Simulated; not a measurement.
Cell of (GaP)3/(GaAs)13 zinc blende (001) superlattice on GaAs, relaxed at this level with a, b, angles of the cell held:

```
CELL_PARAMETERS angstrom
      4.06417     0.00000     0.00000
      0.00000     4.06417     0.00000
      0.00000     0.00000    45.26222
ATOMIC_POSITIONS crystal
  Ga 0.00000 0.00000 0.00035
  P  0.50000 0.00000 0.02968
  Ga 0.50000 0.50000 0.05901
  P  0.00000 0.50000 0.08827
  Ga 0.00000 0.00000 0.11753
  P  0.50000 0.00000 0.14686
  Ga 0.50000 0.50000 0.17620
  As 0.00000 0.50000 0.20786
  Ga 0.00000 0.00000 0.23950
  As 0.50000 0.00000 0.27122
  Ga 0.50000 0.50000 0.30294
  As 0.00000 0.50000 0.33465
  Ga 0.00000 0.00000 0.36637
  As 0.50000 0.00000 0.39807
  Ga 0.50000 0.50000 0.42978
  As 0.00000 0.50000 0.46148
  Ga 0.00000 0.00000 0.49318
  As 0.50000 0.00000 0.52488
  Ga 0.50000 0.50000 0.55658
  As 0.00000 0.50000 0.58827
  Ga 0.00000 0.00000 0.61997
  As 0.50000 0.00000 0.65167
  Ga 0.50000 0.50000 0.68336
  As 0.00000 0.50000 0.71506
  Ga 0.00000 0.00000 0.74677
  As 0.50000 0.00000 0.77847
  Ga 0.50000 0.50000 0.81018
  As 0.00000 0.50000 0.84189
  Ga 0.00000 0.00000 0.87360
  As 0.50000 0.00000 0.90532
  Ga 0.50000 0.50000 0.93704
  As 0.00000 0.50000 0.96869
```

Computed with PBE (plane waves to 420 eV, PAW). No spin–orbit coupling. Its k-point mesh 8×8×1, Fermi–Dirac width 0.01 eV.

Problem. Give the plane-averaged electrostatic potential energy of an electron along the normal (the smooth PAW potential), about its mean over the cell. Near the atoms its shape, even its sign, depends on the PAW set used; the true potential is deeply attractive at every nucleus.

Solution. 
```
z (Å)   V (eV)
------  ------
0.000    -0.31
0.424    -0.34
0.707    -0.93
1.132    -3.13
1.556    -3.13
1.839    -1.60
2.263    -0.34
2.687    -0.35
2.970    -0.33
3.395    -1.10
3.819    -3.27
4.102    -3.48
4.526    -1.43
4.951    -0.34
5.375    -0.35
5.658    -0.33
6.082    -1.25
6.506    -3.38
6.789    -3.38
7.214    -1.24
7.638    -0.33
7.921    -0.33
8.345    -0.16
8.770    -0.16
9.052     0.88
9.477     1.76
9.901     0.31
10.184   -0.31
10.608   -0.22
11.033   -0.24
11.316   -0.17
11.740    0.16
12.164    1.70
12.447    1.56
12.871   -0.03
13.296   -0.15
13.720   -0.28
14.003   -0.18
14.427   -0.27
14.852    1.13
15.135    1.81
15.559    0.66
15.983   -0.27
16.266   -0.17
16.690   -0.27
17.115   -0.22
17.398   -0.10
17.822    1.48
18.246    1.37
18.529    0.25
18.954   -0.19
19.378   -0.28
19.661   -0.23
20.085   -0.29
20.509    0.79
20.792    1.73
21.217    0.99
21.641   -0.30
21.924   -0.15
22.348   -0.28
22.773   -0.16
23.197    0.08
23.480    1.20
23.904    1.62
24.328    0.04
24.611   -0.26
25.036   -0.25
25.460   -0.20
25.743   -0.24
26.167    0.46
26.592    1.80
26.874    1.30
27.299   -0.22
27.723   -0.16
28.006   -0.28
28.430   -0.16
28.855   -0.16
29.138    0.87
29.562    1.77
29.986    0.33
30.269   -0.30
30.693   -0.22
31.118   -0.24
31.401   -0.17
31.825    0.15
32.249    1.69
32.674    1.08
32.957   -0.02
33.381   -0.15
33.805   -0.28
34.088   -0.19
34.512   -0.28
34.937    1.11
35.220    1.81
35.644    0.67
36.068   -0.28
36.351   -0.17
36.776   -0.27
37.200   -0.21
37.483   -0.11
37.907    1.47
38.331    1.39
38.614    0.27
39.039   -0.19
39.463   -0.27
39.746   -0.23
40.170   -0.29
40.595    0.78
41.019    1.79
41.302    1.01
41.726   -0.29
42.150   -0.20
42.433   -0.29
42.858   -0.17
43.282    0.05
43.565    1.18
43.989    1.62
44.414    0.04
44.696   -0.27
45.121   -0.27
```
